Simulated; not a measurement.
A periodic model of amorphous Ge24N32:

```yaml
crystal:
  lattice:
    - [9.33968, 0.00000, 0.00000]
    - [0.00000, 9.33968, 0.00000]
    - [0.00000, 0.00000, 9.33968]
  atoms:
    - { symbol: Ge, position: [0.10641, 0.47657, 0.33599] }
    - { symbol: Ge, position: [0.19444, 0.20941, 0.69631] }
    - { symbol: Ge, position: [0.87679, 0.25043, 0.51503] }
    - { symbol: Ge, position: [0.29113, 0.89419, 0.18950] }
    - { symbol: Ge, position: [0.99660, 0.89444, 0.74682] }
    - { symbol: Ge, position: [0.46229, 0.66821, 0.42869] }
    - { symbol: Ge, position: [0.15519, 0.75101, 0.57011] }
    - { symbol: Ge, position: [0.38812, 0.51784, 0.12532] }
    - { symbol: Ge, position: [0.96532, 0.91623, 0.06872] }
    - { symbol: Ge, position: [0.55045, 0.97366, 0.94335] }
    - { symbol: Ge, position: [0.58356, 0.34467, 0.25511] }
    - { symbol: Ge, position: [0.15790, 0.64371, 0.00947] }
    - { symbol: Ge, position: [0.06773, 0.13684, 0.26888] }
    - { symbol: Ge, position: [0.93838, 0.89679, 0.42966] }
    - { symbol: Ge, position: [0.54920, 0.15350, 0.62398] }
    - { symbol: Ge, position: [0.84018, 0.62891, 0.92065] }
    - { symbol: Ge, position: [0.46861, 0.31376, 0.88315] }
    - { symbol: Ge, position: [0.43582, 0.65802, 0.78622] }
    - { symbol: Ge, position: [0.56450, 0.98253, 0.33295] }
    - { symbol: Ge, position: [0.66189, 0.48704, 0.63589] }
    - { symbol: Ge, position: [0.32187, 0.18031, 0.38947] }
    - { symbol: Ge, position: [0.20665, 0.10029, 0.95801] }
    - { symbol: Ge, position: [0.00536, 0.49678, 0.68925] }
    - { symbol: Ge, position: [0.66618, 0.82926, 0.63386] }
    - { symbol: N, position: [0.21912, 0.01774, 0.32873] }
    - { symbol: N, position: [0.82046, 0.54928, 0.72745] }
    - { symbol: N, position: [0.44973, 0.81755, 0.28796] }
    - { symbol: N, position: [0.12194, 0.80605, 0.11857] }
    - { symbol: N, position: [0.79944, 0.41537, 0.24204] }
    - { symbol: N, position: [0.81693, 0.89204, 0.21313] }
    - { symbol: N, position: [0.01869, 0.30112, 0.64908] }
    - { symbol: N, position: [0.07659, 0.57304, 0.50837] }
    - { symbol: N, position: [0.19005, 0.52152, 0.16430] }
    - { symbol: N, position: [0.03639, 0.10639, 0.07529] }
    - { symbol: N, position: [0.26791, 0.27271, 0.87351] }
    - { symbol: N, position: [0.35554, 0.20420, 0.57910] }
    - { symbol: N, position: [0.85066, 0.90360, 0.61353] }
    - { symbol: N, position: [0.63619, 0.65933, 0.52414] }
    - { symbol: N, position: [0.56598, 0.14798, 0.82274] }
    - { symbol: N, position: [0.91894, 0.09934, 0.39657] }
    - { symbol: N, position: [0.49937, 0.16968, 0.30393] }
    - { symbol: N, position: [0.35944, 0.99503, 0.02997] }
    - { symbol: N, position: [0.71854, 0.98229, 0.19288] }
    - { symbol: N, position: [0.88988, 0.39830, 0.33174] }
    - { symbol: N, position: [0.34554, 0.69989, 0.59597] }
    - { symbol: N, position: [0.68650, 0.30023, 0.55454] }
    - { symbol: N, position: [0.89058, 0.84592, 0.90400] }
    - { symbol: N, position: [0.51035, 0.37522, 0.06664] }
    - { symbol: N, position: [0.16601, 0.29122, 0.34109] }
    - { symbol: N, position: [0.56916, 0.80836, 0.80709] }
    - { symbol: N, position: [0.35094, 0.64282, 0.96705] }
    - { symbol: N, position: [0.04440, 0.58985, 0.86291] }
    - { symbol: N, position: [0.58143, 0.98084, 0.53003] }
    - { symbol: N, position: [0.13269, 0.03631, 0.77932] }
    - { symbol: N, position: [0.50450, 0.47091, 0.75492] }
    - { symbol: N, position: [0.46448, 0.50410, 0.31018] }
```

Methods: PBE, scalar-relativistic without spin-orbit coupling; r2SCAN, scalar-relativistic without spin-orbit coupling; HSE06, scalar-relativistic without spin-orbit coupling. Neutral PBE cell, which sets geometry, pressure and energy: sampling: a 2×2×2 Γ-centred mesh; Fermi-Dirac width 0.02 eV; no spin polarisation. Exact exchange is cut at the faces of this 9 Å cell, which leaves hybrid gaps a finite-size error.

A CHGNet melt-quench gave the starting glass, which DFT then relaxed. N atoms were pushed apart under 1.9 Å during the dynamics, to hinder bonds among them, yet the relaxed cell holds two N-N bonds, N29-N44 and N30-N43, which crystalline Ge3N4 lacks. The hot cell started wider than the set density and was brought back towards it in steps. It is the lowest in DFT energy of 2 quenches. It is a model cell: composition and starting density were chosen by hand, and all elements were melted together. No dispersion term was used. A short ab initio anneal came between quench and relaxation. Its density started from a set value of 4.56 and ended at 4.47 g/cm³. Cooling (nominally 69 K/ps over its main leg) ran many orders faster than in experiment, which tends to leave more defects and strain. Values belong to this one cell and scatter from quench to quench. The volume was free in the relaxation, at fixed shape.

Task: Give the pressure, the energy against reference phases and the spacing of the highest filled and lowest empty levels.

Result: 
```yaml
Pressure on a 2×2×2 Γ-centred mesh: -0.25 GPa
Largest force and stress component on that mesh (the relaxation ran on the zone centre alone): 0.37 eV/Å and 1.6 GPa
Energy relative to beta Ge3N4 (lowest mix at this level among the phases computed, not always the ambient ones): 0.318 eV/atom
Gap on a 2×2×2 Γ-centred mesh (PBE): 0.18 eV
Gap at the zone centre (PBE): 0.57 eV
Level spacing at the Fermi energy at the zone centre (r2SCAN, a state with unpaired spins): 0.62 eV
Level spacing at the Fermi energy at the zone centre (HSE06, a state with unpaired spins): 1.06 eV
Distance between the nearest levels spread over more than a fifth of the atoms or a third of the atoms of their main element (six at least) (PBE, zone centre): 0.57 eV
```

Task: At PBE and the zone centre, how localised are the states just below and above the Fermi level (participation number: the atoms over which a state spreads)?

Result: The highest filled state is spread over 12.6 atoms' worth, largest on Ge10, with weights by element (charge in smoothed Voronoi cells) N 0.65, Ge 0.35. The lowest empty state is spread over 16.0 atoms' worth, largest on Ge7, with weights by element (charge in smoothed Voronoi cells) N 0.56, Ge 0.44.

The PBE gap falls from 0.57 eV at the zone centre to 0.18 eV on the 2×2×2 mesh, so it is a value of this cell and mesh.

Bonds are counted up to Ge-Ge 2.81 Å, Ge-N 2.42 Å, N-N 1.70 Å. Two cations that share two anions don't count as bonded, nor two that share one unless they lie closer than Ge-Ge 2.57 Å.

Added carriers, by the program with PBE, scalar-relativistic without spin-orbit coupling on the zone centre alone. Charged cells keep the cell fixed and stand in a uniform background, with no image correction, at a width of 0.01 eV; where the count is odd the moment is locked at 1 μB, unless the neutral cell bore moments. Each starts from the undistorted neutral geometry alone. PBE's self-interaction favours spread-out carriers, so it can miss traps that a hybrid finds.

Task: What happens at PBE when the cell takes an extra electron and the atoms relax?

Result: Relaxation lowers the charged cell by 0.17 eV. The largest moves are N52 0.15 Å, Ge5 0.13 Å, Ge7 0.12 Å, N43 0.09 Å. The level that holds the added charge spreads over 17.6 atoms' worth, most on Ge7 (weight 0.13): a carrier spread over the cell. No bond crosses its cut-off with a change of over 0.15 Å. Made neutral again at that geometry, the cell lies +0.15 eV from the neutral start (a closed shell was imposed there, with levels 0.47 eV apart, so this is an upper bound).

Task: What happens at PBE when the cell takes a hole and the atoms relax?

Result: Relaxation lowers the charged cell by 0.28 eV. The largest moves are N43 0.22 Å, Ge10 0.19 Å, N30 0.09 Å, Ge7 0.06 Å. The level that was emptied spreads over 16.4 atoms' worth, most on Ge10 (weight 0.17): a carrier spread over many atoms, about as widely as the added electron. No bond crosses its cut-off with a change of over 0.15 Å. Made neutral again at that geometry, the cell lies +0.25 eV from the neutral start (a closed shell was imposed there, with levels 0.29 eV apart, so this is an upper bound).

A PBE run started with 1 μB on atoms that lack a bond or may hold spare charge lost its moments; other starts weren't tried.
